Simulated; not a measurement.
Bond-angle distributions (per cent of the angles at each element, bins of 10°) of a relaxed model of amorphous alumina (Al$_{52}$O$_{78}$) at 2.97 g/cm³. All values below come from PBE, scalar-relativistic without spin-orbit coupling (plane waves to 420 eV, PAW).

Preparation: random packing, an ab initio melt and quench, and a relaxation. The hot cell started wider than the set density and was brought back towards it in steps. It is a model cell: composition and starting density were chosen by hand, and all elements were melted together. No dispersion term was used. Its density started from a set value of 2.97 and ended at 2.97 g/cm³. The quench (nominally 2200 K/ps over its main leg) was far faster than any real one, so the model tends to hold more defects than a real film. Values belong to this one cell and scatter from quench to quench. Volume and shape were free in the relaxation.

Neighbours within Al-Al 2.66 Å, Al-O 2.26 Å, O-O 1.58 Å count as bonded. Two cations that share two anions don't count as bonded, nor two that share one unless they lie closer than Al-Al 2.59 Å.

| angle (°) | at Al | at O |
|---|---|---|
| 50-60 | 0 | 0 |
| 60-70 | 0 | 0 |
| 70-80 | 3 | 0 |
| 80-90 | 18 | 4 |
| 90-100 | 21 | 16 |
| 100-110 | 22 | 12 |
| 110-120 | 16 | 22 |
| 120-130 | 7 | 24 |
| 130-140 | 5 | 16 |
| 140-150 | 2 | 4 |
| 150-160 | 2 | 1 |
| 160-170 | 4 | 0 |
| 170-180 | 2 | 0 |

They go with these counts of neighbours within the cut-offs, cation contacts included: Al mean 4.4, most often 4; O mean 2.9, most often 3.
